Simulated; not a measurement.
Base system: KI in the rock salt structure (space group Fm-3m, No. 225; a = 7.006 Å). Axes: x, y, z lie along the cube axes.

Method: PBEsol, PAW, cutoff 420 eV, without spin-orbit coupling.

Now apply this change: every lattice vector is stretched by 1.00 %; the atoms relax in the strained cell.

Problem. Predict the stress tensor and what it implies for the stiffness.

Solution. Stress of the strained cell less that of the base (GPa, compression positive):
```
  -0.34    0.00    0.00
   0.00   -0.34    0.00
   0.00    0.00   -0.34
```

Then B = −ΔP/(ΔV/V₀) with ΔV/V₀ = 0.0303 gives secant stiffness values (nonlinear terms included at this strain): B ≈ 11 GPa.

Whether these cells are dynamically stable was not tested.
